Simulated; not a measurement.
Starting structure for a constructed model of the (100) surface of fcc Cu, a layer of In in place of the third plane (bottom of the slab: a bare face, its two planes held).

```xyz
6
Lattice="2.5668 0.0000 0.0000 0.0000 2.5668 0.0000 0.0000 0.0000 25.5000" Properties=species:S:1:pos:R:3 pbc="T T T"
Cu     1.2834     1.2834     8.1525
Cu     0.0000     0.0000     9.9675
Cu     1.2834     1.2834    11.7825
In     0.0000     0.0000    13.6575
Cu     1.2834     1.2834    15.5325
Cu     0.0000     0.0000    17.3475
```

All values below come from PBE (plane waves to 420 eV, PAW).

Set-up: 6 atoms, 9.2 Å thick at the start (thin: gaps and levels are the slab's own); mesh 15x15x1; 0.1 eV smearing; dipole correction on; 2 atoms held, the rest relaxed; start symmetry kept, larger cells not searched; no spin, no spin-orbit, no U. Held atoms (counted from 1): 1, 2.

### Question
Which atoms move most when this structure relaxes, how far, and what energy is gained?

### Answer
the energy falls by 0.59 eV. In PBE it lies 0.02 eV a 1x1 cell over the lowest computed structure of the same composition (a layer of In in place of the second plane). Moves over a fifth of the largest (Å, atoms counted from 1):

```csv
atom,Δx,Δy,Δz
Cu5,0.00,0.00,0.84
Cu6,0.00,0.00,0.79
In4,0.00,0.00,0.42
```

Path of the relaxation:

```csv
step,E − E_final (eV),largest force component (eV/Å)
1,0.586,1.858
2,0.254,0.916
3,0.118,0.561
4,0.030,0.156
5,0.002,0.044
6,0.000,0.010
```
